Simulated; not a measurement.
Results of PBE0 (plane waves, PAW) for CaBr2 (Pnnm, No. 58).

Run with plane-wave cutoff 500 eV, 4×4×6 k mesh (along the axes of the cell as run), gaussian smearing 0.02 eV, scalar-relativistic PAW data made under PBE.

Cell (relaxed with r²SCAN):

CaBr₂ has the orthorhombic space group Pnnm (No. 58), Pearson symbol oP6. Cell: a = 6.587 Å, b = 6.935 Å, c = 4.337 Å, α = β = γ = 90.00°. Ca on 2a is coordinated by 6 Br at 2.897–2.915 Å (octahedral). Br on 4g has 3 Ca at 2.897–2.915 Å. (Neighbours: up to the widest gap in distance over summed covalent radii, below 1.35, at either atom; cation-cation and far metal-metal contacts left out.)

Predict the band gap.


- band gap = 6.63 eV (on the SCF k mesh)

Note: cell and atoms aren't relaxed at this level (pressure 0.3 GPa).

Spin–orbit coupling is not included.

Static lattice: no zero-point or thermal effects.

Cost on a shared machine: about 14 core-minutes (a rough figure).
